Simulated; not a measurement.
The reference is OsSb2 (space group Pnnm, No. 58).

```yaml
crystal:
  lattice:
    - [5.95457, 0.00000, 0.00000]
    - [0.00000, 6.68810, 0.00000]
    - [0.00000, 0.00000, 3.20450]
  atoms:
    - { symbol: Sb, position: [0.31890, 0.85764, 0.50000] }
    - { symbol: Sb, position: [0.68110, 0.14236, 0.50000] }
    - { symbol: Sb, position: [0.81890, 0.64236, 0.00000] }
    - { symbol: Sb, position: [0.18110, 0.35764, 0.00000] }
    - { symbol: Os, position: [0.50000, 0.50000, 0.50000] }
    - { symbol: Os, position: [0.00000, 0.00000, 0.00000] }
```

Levels (PAW): PBEsol (420 eV, spin-orbit coupling left out); r2SCAN (500 eV, scalar-relativistic without spin-orbit coupling); HSE06 (420 eV, no spin-orbit coupling).

One geometry, relaxed with PBEsol, under each level:

| level | band gap | lowest conduction level above the VBM at special points | pressure |
|---|---|---|---|
| PBEsol | 0.33 eV | Z 1.07 eV; T 1.07 eV; R 1.10 eV; U 1.42 eV | 0.00 GPa |
| r2SCAN | ? | ? | ? |
| HSE06 | 0.86 eV | Z 1.79 eV; T 1.84 eV; R 1.91 eV; Γ 2.81 eV | – |

Problem. Give the withheld r2SCAN results.

Solution. 
- r2SCAN, band gap: 0.53 eV
- r2SCAN, lowest conduction level above the VBM at special points: Z 1.32 eV; T 1.35 eV; R 1.40 eV; U 1.72 eV
- r2SCAN, pressure: 2.61 GPa

Single points use the geometry relaxed with PBEsol. Their cutoffs differ, which shifts pressures a little. HSE06 gaps are upper bounds (no full band path). Spin-orbit coupling, missing from the scalar runs, can matter with Os and Sb. Whether these cells are dynamically stable was not tested.
